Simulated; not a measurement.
LiBr (Fm-3m), PBEsol, rigid bands run with an electronic-structure code: N_c = 5.20e18 cm⁻³ at 300 K and an electron conductivity mass of 0.351 mₑ.

Q: For 1e16 electrons per cm³ at 300 K, place the Fermi level, estimate the Seebeck coefficient of a parabolic band with constant τ, and give mobility and conductivity for τ = 50 fs.

A: The level lies k_BT ln(N_c/n) = 0.162 eV below the conduction-band minimum. S ≈ −(k_B/e)[ln(N_c/n) + 5/2] = -754 μV/K, against -752 μV/K from the full bands (mean over directions). μ = eτ/m = 251 cm²/(V·s) and σ = neμ = 0.401 S/cm. τ is assumed, not computed.

Band transport and this doping are assumed; polarons and phonon drag are left out. Spin-orbit coupling is left out.
